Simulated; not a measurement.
The gap is the functional's own. No spin-orbit coupling. Mid-gap values are interpolated on the energy grid.

A. GeO2 (P3_221, quartz type, 9 atoms a cell, 13.5 Å³ an atom), along the normal of (110)
B. CsF (Fm-3m, rock salt, 2 atoms a cell, 27.2 Å³ an atom), along the normal of (110)
C. RbF (Fm-3m, rock salt, 2 atoms a cell, 22.3 Å³ an atom), along the normal of (110)

Q: Order them by mid-gap decay constant of the slowest evanescent state (highest first) at the level the program with r2SCAN.

A: C (0.50 1/Å), B (0.45 1/Å), A (0.35 1/Å)
